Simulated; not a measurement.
Start of a relaxation of (MgSe)5/(LiBr)9 rock salt (001) superlattice on MgSe:

```
CELL_PARAMETERS angstrom
      3.89453     0.00000     0.00000
      0.00000     3.89453     0.00000
      0.00000     0.00000    38.55182
ATOMIC_POSITIONS crystal
  Mg 0.00000 0.00000 0.00000
  Se 0.50000 0.50000 0.00000
  Mg 0.50000 0.50000 0.07143
  Se 0.00000 0.00000 0.07143
  Mg 0.00000 0.00000 0.14286
  Se 0.50000 0.50000 0.14286
  Mg 0.50000 0.50000 0.21429
  Se 0.00000 0.00000 0.21429
  Mg 0.00000 0.00000 0.28571
  Se 0.50000 0.50000 0.28571
  Li 0.50000 0.50000 0.35714
  Br 0.00000 0.00000 0.35714
  Li 0.00000 0.00000 0.42857
  Br 0.50000 0.50000 0.42857
  Li 0.50000 0.50000 0.50000
  Br 0.00000 0.00000 0.50000
  Li 0.00000 0.00000 0.57143
  Br 0.50000 0.50000 0.57143
  Li 0.50000 0.50000 0.64286
  Br 0.00000 0.00000 0.64286
  Li 0.00000 0.00000 0.71429
  Br 0.50000 0.50000 0.71429
  Li 0.50000 0.50000 0.78571
  Br 0.00000 0.00000 0.78571
  Li 0.00000 0.00000 0.85714
  Br 0.50000 0.50000 0.85714
  Li 0.50000 0.50000 0.92857
  Br 0.00000 0.00000 0.92857
```

Method: PBE (plane waves to 420 eV, PAW). No spin–orbit coupling. Its k-point mesh 6×6×1, Fermi–Dirac width 0.01 eV.

Held fixed: cell quantities a, b, angles; free forces relaxed under 0.02 eV/Å.

Task: What does it relax into, and how much energy is released?

Result: The energy falls by 0.050 eV, and the end has space group P4/mmm, which the start had and the run cannot lower.

```
CELL_PARAMETERS angstrom
      3.89453     0.00000     0.00000
      0.00000     3.89453     0.00000
      0.00000     0.00000    38.65023
ATOMIC_POSITIONS crystal
  Mg 0.00000 0.00000 0.00184
  Se 0.50000 0.50000 0.99999
  Mg 0.50000 0.50000 0.07106
  Se 0.00000 0.00000 0.07187
  Mg 0.00000 0.00000 0.14286
  Se 0.50000 0.50000 0.14286
  Mg 0.50000 0.50000 0.21465
  Se 0.00000 0.00000 0.21385
  Mg 0.00000 0.00000 0.28387
  Se 0.50000 0.50000 0.28572
  Li 0.50000 0.50000 0.35480
  Br 0.00000 0.00000 0.35762
  Li 0.00000 0.00000 0.42993
  Br 0.50000 0.50000 0.42886
  Li 0.50000 0.50000 0.49994
  Br 0.00000 0.00000 0.50043
  Li 0.00000 0.00000 0.57167
  Br 0.50000 0.50000 0.57151
  Li 0.50000 0.50000 0.64286
  Br 0.00000 0.00000 0.64286
  Li 0.00000 0.00000 0.71404
  Br 0.50000 0.50000 0.71420
  Li 0.50000 0.50000 0.78578
  Br 0.00000 0.00000 0.78528
  Li 0.00000 0.00000 0.85578
  Br 0.50000 0.50000 0.85686
  Li 0.50000 0.50000 0.93092
  Br 0.00000 0.00000 0.92809
```
